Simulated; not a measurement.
Consider Cu-vacancy pair (Cu on one host Ta site, one Ta site vacant) in epsilon TaN, neutral cell. The step: Cu and the vacancy change places (Cu-vacancy distance between ideal sites 2.92 Å throughout); the atom moves 3.44 Å along (0.00, 0.00, 1.18) of the unit cell; the moving atom starts with neighbours 3 N at 2.07 Å and ends with 3 N at 2.07 Å. DFT values are from the program (plane-wave PAW, 420 eV unless said) in a cell of 72 host sites, spin-restricted, static, with no finite-size correction. Forms of the defect that were not tried may lie lower. For the PBE band: the saddle point's order was not checked, and it lies on a symmetry element of the cell, where a band can be held.

| Level | Forward barrier (eV) | Cost of the band or of the saddle's single point |
|---|---|---|
| PBE, a 2×2×2 k-point mesh shifted by half a step along c, band relaxed | 0.89 | roughly 2.8 core-hours |
| PBE, a 3×3×3 k-point mesh shifted by half a step along c, same geometries | 0.88 | roughly 16 core-minutes |
| r2SCAN at 500 eV, a 2×2×2 k-point mesh shifted by half a step along c, same geometries | (withheld) | very roughly 10 core-minutes |

What belongs in the gaps?


- r2SCAN at 500 eV, a 2×2×2 k-point mesh shifted by half a step along c, same geometries, Forward barrier (eV): 1.02

The program is a code for electronic structure.
